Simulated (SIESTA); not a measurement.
A user runs SIESTA on Ni2ClO3 (Pnma, 24 atoms in the cell) and asks whether the run is sound. The aim is a self-consistent single point with DFT, GGA PBEsol, numerical atomic orbitals DZP, PseudoDojo PBEsol standard norm-conserving potentials (rewritten from UPF to PSML).

Cell that was meant: a = 5.7829 Å, b = 6.3418 Å, c = 8.3560 Å, α = 90.00°, β = 90.00°, γ = 90.00°.

Part of the input:

```
XC.authors                   PBEsol
PAO.BasisSize                DZP
PAO.EnergyShift              0.01 Ry
PAO.SplitNorm                0.001
PAO.SplitTailNorm            false
MeshCutoff                   300 Ry
%block kgrid.MonkhorstPack
    3   0   0  0.5
```

Output (repeated stretches shortened):

```
reinit: Reading from file input.fdf

reinit: System Name: Ni2ClO3
reinit: System Label: siesta

NOTE on units for spin output:
   [... lines left out ...]
        0.000000    0.000000    8.355977

outcell: Cell vector modules (Ang)   :    5.782900    6.341844    8.355977
outcell: Cell angles (23,13,12) (deg):     90.0000     90.0000     90.0000
outcell: Cell volume (Ang**3)        :    306.4492
new_DM -- step:     1
Initializing Density Matrix...

Attempting to read DM from file... Failed...
DM filled with atomic data (user-defined):

InitMesh: MESH = 64 x 72 x 90 = 414720
InitMesh: Mesh cutoff (required, used) =   300.000   320.621 Ry

stepf: Fermi-Dirac step function
        iscf     Eharris(eV)        E_KS(eV)     FreeEng(eV)     dDmax    Ef(eV) dHmax(eV)
   scf:    1   -42959.432757   -43404.989434   -43406.391787 17.341319 -1.097879 36.055861
     spin moment: {S} , |S| = {        0.0        0.0   22.88230 }    22.88230
   scf:    2   -43680.923889   -43562.157176   -43563.348887  3.773976 -3.345491 19.670685
     spin moment: {S} , |S| = {        0.0        0.0   13.13539 }    13.13539
   scf:    3   -43491.130120   -43602.128611   -43602.475799  2.226514 -4.919997 12.069542
   [... lines left out ...]
     spin moment: {S} , |S| = {        0.0        0.0    3.61845 }     3.61845
   scf:   27   -43630.474135   -43630.474001   -43630.697776  0.000550 -4.916889  0.001095
     spin moment: {S} , |S| = {        0.0        0.0    3.61880 }     3.61880
   scf:   28   -43630.474134   -43630.474067   -43630.697776  0.000142 -4.916916  0.000848
     spin moment: {S} , |S| = {        0.0        0.0    3.61916 }     3.61916
   scf:   29   -43630.474167   -43630.474117   -43630.697777  0.000077 -4.916931  0.000719
     spin moment: {S} , |S| = {        0.0        0.0    3.61944 }     3.61944
SCF Convergence by DM+H criterion
max |DM_out - DM_in|         :     0.0000773655
max |H_out - H_in|      (eV) :     0.0007192927
SCF cycle converged after 29 iterations

Using DM_out to compute the final energy and forces

siesta: E_KS(eV) =           -43630.4741

siesta: E_KS - E_eggbox =    -43630.4741

siesta: Atomic forces (eV/Ang):
     1    0.000000   -0.000000   -0.000000
     2   -0.000000   -0.000000    0.000001
     3   -0.000000    0.000000   -0.000000
   [... 21 lines left out ...]
   Tot   -0.000000   -0.000002    0.000007
   Max    0.633829
   Res    0.287532    sqrt( Sum f_i^2 / 3N )
   Max    0.633829    constrained

Stress tensor Voigt[x,y,z,yz,xz,xy] (kbar):      126.76      132.62      140.69       -0.00        0.00        0.00
   [... lines left out ...]
siesta: FreeEng =    -43630.697777
siesta: Cell volume =        306.449187 Ang**3
siesta:        -133.35315319       -129.66295122  kBar
   [... lines left out ...]
    18    -0.290885    6.290885    0.010083  O
    19    -0.290885    6.290885    0.010083  O
    20    -0.290885    6.290885    0.010083  O
    21    -0.290885    6.290885    0.010083  O
    22    -0.290885    6.290885    0.010083  O
    23    -0.290885    6.290885    0.010083  O
    24    -0.290885    6.290885    0.010083  O
 Total     0.000000                3.619443
```

Task: Is anything amiss in this input, and did it matter?

Result: The run is not sound. The fault is a split norm that is too small. The second zeta is cut where the first orbital's tail holds this norm, and too small a value may not be reachable. To fix it, use the usual split norm. The run converged in 29 iterations without an error; against the sound input the free energy rises by 16.8 meV/atom, the pressure goes from -14.40 to -13.34 GPa, the largest force goes from 0.729 to 0.653 eV/Å, the gap on the mesh goes from 0.195 to 0.201 eV and the size of the net moment stays at 0.15 μB/atom. The full log also holds: “* WARNING: effective split_norm is quite small. Orbitals will be very similar.”.

An input that runs soundly differs in these lines (not the only fix; some lines may just follow from the change or write a value another way):
```diff
-PAO.SplitNorm                0.001
-PAO.SplitTailNorm            false
```

With that input, the run converged in 29 iterations: free energy E − TS -43631.1000 eV; top of the valence band (on the code's own zero) -5.08 eV; gap on the k-point mesh 0.19 eV; pressure -14.40 GPa; largest force (vector length) 0.729 eV/Å (DFT, GGA PBEsol, numerical atomic orbitals DZP, PseudoDojo PBEsol standard norm-conserving potentials (rewritten from UPF to PSML)).

On the sound input: the starting cell comes from a database of computed structures (which also holds hypothetical and non-ambient phases and stackings), without a prior relaxation at this level. Its lattice was rescaled by a random factor within 2.5 % of one. The magnetic order is the one reached from the typed start; others were not searched systematically. Values carry the incompleteness of an atom-centred basis. With a pressure of about -14 GPa the cell is away from its equilibrium volume at this level. The shifted mesh does not hold Γ, so a gap read on it misses any band edge there.
